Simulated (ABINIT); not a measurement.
Troubleshooting ABINIT: a failed run on Cr3PdN (Pm-3m, 5 atoms in the cell). The aim is a self-consistent single point with DFT, PBEsol, plane waves, PAW (JTH v2.0 PBE PAW, files made for PBE).

The input file:

```
# Cr3PdN, JTH v2.0 PBE PAW
pp_dirpath "./"
pseudos "Cr.GGA_PBE-JTH.xml, Pd.GGA_PBE-JTH.xml, N.GGA_PBE-JTH.xml"
acell 3*1.0 Angstrom
rprim
         3.8399300000    0.0000000000    0.0000000000
         0.0000000000    3.8399300000    0.0000000000
         0.0000000000    0.0000000000    3.8399300000
natom 5
ntypat 3
znucl 24 46 7
typat 1 1 1 2 3
xred
         0.5000000000    0.0000000000    0.5000000000
         0.0000000000    0.5000000000    0.5000000000
         0.5000000000    0.5000000000    0.0000000000
         0.0000000000    0.0000000000    0.0000000000
         0.5000000000    0.5000000000    0.5000000000
ecut 60 Ry
pawecutdg 120 Ry
pawxcdev 0
ixc -116133
occopt 6
tsmear 0.05 eV
nband 42
kptopt 1
ngkpt 5 5 5
nshiftk 1
shiftk 0 0 0
nstep 4
tolvrs 1.0e-12
prtwf 0
prtden 0
enunit 1
```

Log, with long lists cut:

```
--- !BeginCycle
solver: {iscf: 17, nstep: 4, nline: 4, wfoptalg: 10, }
tolerances: {tolvrs: 1.00E-12, }
...

     iter   Etot(hartree)      deltaE(h)  residm     nres2
 ETOT  1  -384.91101835232    -3.849E+02 5.675E+01 1.101E+02
 ETOT  2  -401.27806297965    -1.637E+01 8.797E-02 2.691E+02
 ETOT  3  -400.85704844658     4.210E-01 8.753E-02 3.685E+01
 ETOT  4  -400.89898799409    -4.194E-02 1.699E-02 1.761E+01

 Cartesian components of stress tensor (hartree/bohr^3)
  sigma(1 1)= -1.43145376E-03  sigma(3 2)=  0.00000000E+00
  sigma(2 2)= -1.43145376E-03  sigma(3 1)=  0.00000000E+00
  sigma(3 3)= -1.43145376E-03  sigma(2 1)=  0.00000000E+00
 scprqt:  WARNING -
  nstep=    4 was not enough SCF cycles to converge;
  density residual=  1.761E+01 exceeds tolvrs=  1.000E-12

 ----iterations are completed or convergence reached----

 reduced coordinates (array xred) for    5 atoms
       0.500000000000      0.000000000000      0.500000000000
   [... lines left out ...]
 Fermi (or HOMO) energy (eV) =  11.10822   Average Vxc (eV)= -12.97993
   [... lines left out ...]
 prteigrs : prtvol=0 or 1, do not print more k-points.

--- !EnergyTerms
kinetic             :  6.40711608672243E+01
hartree             :  6.59113412902781E+01
xc                  : -1.89748855179289E+01
Ewald energy        : -3.03800499829779E+02
psp_core            :  2.20589498706213E+01
local_psp           : -2.03005848235966E+02
internal            : -3.95178797657009E+02
'-kT*entropy'       : -5.70183023127691E-05
total_energy        : -3.95178854675311E+02
total_energy_eV     : -1.07533635079250E+04
...

-Cartesian components of stress tensor (GPa)         [Pressure=  4.2115E+01 GPa]
- sigma(1 1)= -4.21148165E+01  sigma(3 2)=  0.00000000E+00
- sigma(2 2)= -4.21148165E+01  sigma(3 1)=  0.00000000E+00
- sigma(3 3)= -4.21148165E+01  sigma(2 1)=  0.00000000E+00

 Calculation completed.
```

Q: Find the mistake and give the fix.

A: The fault is an iteration limit that is too low. The loop is cut before its threshold is met, so whatever is printed at the end is not self-consistent. To fix it, raise the limit to 50, say; ABINIT's default would still be too low here. The run ended unconverged after 4 iterations.

The sound input it was made from differs as follows (other fixes are possible):
```diff
-nstep 4
+nstep 50
```

With that input, the run converged in 41 iterations: free energy E − TS -10908.89 eV; Fermi level (on the code's own zero) 10.77 eV; pressure -10.62 GPa (DFT, PBEsol, plane waves, PAW (JTH v2.0 PBE PAW, files made for PBE)).

On the sound input: the starting cell comes from a database of computed structures (which also holds hypothetical and non-ambient phases and stackings), without a prior relaxation at this level. Spin polarisation is off; with an odd number of electrons in the cell that forces a metal, and a magnetic state may lie lower. The potentials were made for another functional than the one used. With a pressure of about -11 GPa the cell is away from its equilibrium volume at this level.
